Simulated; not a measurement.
Response to strain in YN

Take YN in the rock salt structure (space group Fm-3m, No. 225; a = 4.906 Å) as the base. Axes: x, y, z lie along the cube axes.

Strains are applied to the cell and any free atomic positions relax; under biaxial strain the out-of-plane vector relaxes too.

All numbers come from PBE (PAW, without spin-orbit coupling).

Notes on the quantities. energy relative to the base: free energy F; pressure: mean of the normal stresses, compression positive.

| variant | band gap | energy relative to the base | pressure | space group |
|---|---|---|---|---|
| base | 0.21 eV | 0 meV/atom | 0.0 GPa | Fm-3m (No. 225) |
| biaxial strain −3.46 %, plane normal [110], relaxed out of plane | zero | +43 meV/atom | 9.3 GPa | Immm (No. 71) |
| isotropic strain +4.92 % | 0.41 eV | +137 meV/atom | -16.90 GPa | Fm-3m (No. 225) |
| uniaxial strain ε_xx = −2.13 % | 0.07 eV | +7.2 meV/atom | 3.76 GPa | I4/mmm (No. 139) |
| uniaxial strain ε_yy = −5.35 % | zero | +52 meV/atom | 11.1 GPa | I4/mmm (No. 139) |

The mesh was chosen for an insulator and is coarse for the gapless case. No phonon test of stability was made. The base started in P3_121 and relaxed to Fm-3m at this level. All final runs are without spin polarisation. A zero or small gap of YN can be the functional's error rather than a property of the material.
